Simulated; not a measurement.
Start of a relaxation of (Pb,Sn)Se alloy cell PbSnSe2 (rock salt start), prepared with a machine-learned potential:

```xyz
32
Lattice="-6.1347 6.1347 6.1347 6.1347 -6.1347 6.1347 6.1347 6.1347 -6.1347" Properties=species:S:1:pos:R:3 pbc="T T T"
Pb     6.1458     3.0673    -3.0672
Sn     6.1420    -0.0077    -0.0001
Sn     6.1270    -3.0673     3.0674
Pb     3.0674     6.1347    -3.0875
Sn    -0.0073     0.0077    -0.0001
Pb     3.0563     3.0581     0.0110
Sn     3.0674     0.0000     3.0674
Pb     6.1236     3.0673     3.0674
Sn     3.0750    -3.0747     6.1270
Pb    -0.0093     6.1236    -0.0001
Sn     0.0077     3.0673     3.0674
Sn     3.0674     6.1347     3.0800
Pb     0.0093     0.0111     6.1346
Sn     3.0597     3.0747     6.1270
Pb    -3.0673     6.1347     3.0674
Pb    -3.0563     3.0766     6.1457
Se     3.0674     0.0000     6.1169
Se    -3.0500     3.0676     3.0503
Se     3.0674     6.1347     0.0173
Se     0.0181     3.0854     6.1346
Se     3.0492     3.0671     3.0854
Se    -0.0177     0.0178     9.2197
Se    -0.0171     9.2192     0.0000
Se     3.0673     0.0000     0.0177
Se     0.0177     6.1168     3.0851
Se     3.0855    -3.0671     3.0854
Se     9.2021     0.0000    -0.0185
Se    -0.0181     3.0492     0.0000
Se     3.0500     3.0671    -3.0844
Se     0.0179     0.0178     3.0496
Se     6.1518     3.0502     0.0000
Se     6.1168    -0.0178     3.0497
```

The numbers are results of PBE (plane waves to 420 eV, PAW), not measurements. Scalar-relativistic, without spin–orbit coupling. Its k-point mesh 3×3×3, Fermi–Dirac width 0.01 eV.

Held fixed: nothing of the cell; free forces relaxed under 0.03 eV/Å.

Question: What does it relax into, and how much energy is released?

Answer: The energy falls by 0.035 eV, and the end has space group C2, which the start had and the run cannot lower.

```xyz
32
Lattice="-6.1436 6.1441 6.1436 6.1436 -6.1441 6.1436 6.1436 6.1440 -6.1436" Properties=species:S:1:pos:R:3 pbc="T T T"
Pb     6.1495     3.0720    -3.0718
Sn     6.1511    -0.0079    -0.0002
Sn     6.1356    -3.0721     3.0722
Pb     3.0718     6.1440    -3.0826
Sn    -0.0075     0.0079    -0.0002
Pb     3.0660     3.0655     0.0045
Sn     3.0718     0.0000     3.0731
Pb     6.1376     3.0720     3.0718
Sn     3.0797    -3.0794     6.1344
Pb    -0.0067     6.1382    -0.0001
Sn     0.0080     3.0721     3.0722
Sn     3.0718     6.1440     3.0886
Pb     0.0066     0.0058     6.1435
Sn     3.0639     3.0794     6.1344
Pb    -3.0718     6.1441     3.0730
Pb    -3.0660     3.0786     6.1481
Se     3.0718     0.0000     6.1050
Se    -3.0333     3.0719     3.0343
Se     3.0718     6.1440     0.0389
Se     0.0365     3.1085     6.1430
Se     3.0353     3.0722     3.1094
Se    -0.0375     0.0373     9.2532
Se    -0.0385     9.2546    -0.0003
Se     3.0718     0.0000     0.0366
Se     0.0374     6.1067     3.1096
Se     3.1083    -3.0722     3.1094
Se     9.2154     0.0000    -0.0365
Se    -0.0365     3.0355    -0.0006
Se     3.0333     3.0721    -3.1092
Se     0.0372     0.0374     3.0349
Se     6.1820     3.0335    -0.0003
Se     6.1064    -0.0374     3.0349
```
